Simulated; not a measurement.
Take AlN in the wurtzite structure (space group P6_3mc, No. 186) as the base.

```
AlN
1.0
    3.11382     0.00000     0.00000
   -1.55691     2.69665     0.00000
    0.00000     0.00000     4.98358
Al N
2 2
Cartesian
  0.00000   1.79777   4.96567
  1.55691   0.89888   2.47388
  0.00000   1.79777   1.88575
  1.55691   0.89888   4.37754
```

The other end (x = 1) is AlAs in the wurtzite structure (space group P6_3mc, No. 186; a model cell, its experimental status unchecked): 22.84 Å³/atom, gap 1.64 eV; this end may not be an ambient phase.

Level of theory: plane-wave PAW DFT at the PBEsol level (unnamed code 420 eV), without spin-orbit coupling.

As replaces a fraction x of N; each row is one arrangement (x, atoms in the cell, starting space group or random), fully relaxed.

One change was made to it. Results:

The band gap changes from 4.09 eV to zero; the mixing energy is +0.37 eV/atom (to 0.01 eV only: unlike meshes or grids) (against an end that may be hypothetical); the volume per atom increases by 4.794 Å³ (10.46 Å³ → 15.26 Å³); the mean first-shell distances amounts to N–Al 1.991 Å (end compound 1.892 Å), As–Al 2.419 Å (end compound 2.455 Å).

Task: Name the change that was made.
(A) x(As) = 0.333, 12 atoms, P31m
(B) x(As) = 0.5, 12 atoms, Cm
(C) x(As) = 0.833, 12 atoms, Cm

Result: B, x(As) = 0.5, 12 atoms, Cm. For comparison, the mixing energy in the other runs: x(As) = 0.333, 12 atoms, P31m gives +0.310 eV/atom; x(As) = 0.833, 12 atoms, Cm gives +0.16 eV/atom.

These are small ordered cells, not random alloys; other orderings at the same x differ. No phonon test of stability was made. All final runs are without spin polarisation. This is not the structure that AlAs has at room temperature and ambient pressure. A zero or small gap of Al2AsN and Al6As5N can be the functional's error rather than a property of the material.
